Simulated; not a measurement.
**(AlSb)6/(GaSb)6 zinc blende (001) superlattice on InP -2.0%**

A (001) superlattice of 6 double layers of AlSb and 6 of GaSb (both in the zinc blende type), in-plane lattice that of InP strained by -2 %; the cell holds Al6Sb12Ga6.

All values below come from PBE (plane waves to 420 eV, PAW). Scalar-relativistic, without spin–orbit coupling; with elements this heavy it can move edges by tenths of an eV. Its k-point mesh 8×8×1, Fermi–Dirac width 0.01 eV.

```
Quantity                                                                                Result
-----------------------------------------------------------------------  ---------------------
period                                                                                 39.27 Å
in-plane lattice vector                                                                4.130 Å
strain of bulk AlSb held on this lattice, in plane and along the normal  -6.16 %, then +5.55 %
strain of bulk GaSb held on this lattice, in plane and along the normal  -6.01 %, then +4.97 %
PBE gap of the superlattice over the mesh and listed points off it                     0.33 eV
```

```
CELL_PARAMETERS angstrom
      4.13046     0.00000     0.00000
      0.00000     4.13046     0.00000
      0.00000     0.00000    39.26852
ATOMIC_POSITIONS crystal
  Al 0.00000 0.00000 0.99939
  Sb 0.50000 0.00000 0.04126
  Al 0.50000 0.50000 0.08310
  Sb 0.00000 0.50000 0.12494
  Al 0.00000 0.00000 0.16677
  Sb 0.50000 0.00000 0.20861
  Al 0.50000 0.50000 0.25044
  Sb 0.00000 0.50000 0.29227
  Al 0.00000 0.00000 0.33411
  Sb 0.50000 0.00000 0.37595
  Al 0.50000 0.50000 0.41782
  Sb 0.00000 0.50000 0.45964
  Ga 0.00000 0.00000 0.50118
  Sb 0.50000 0.00000 0.54264
  Ga 0.50000 0.50000 0.58412
  Sb 0.00000 0.50000 0.62562
  Ga 0.00000 0.00000 0.66711
  Sb 0.50000 0.00000 0.70861
  Ga 0.50000 0.50000 0.75010
  Sb 0.00000 0.50000 0.79159
  Ga 0.00000 0.00000 0.83309
  Sb 0.50000 0.00000 0.87457
  Ga 0.50000 0.50000 0.91603
  Sb 0.00000 0.50000 0.95757
```
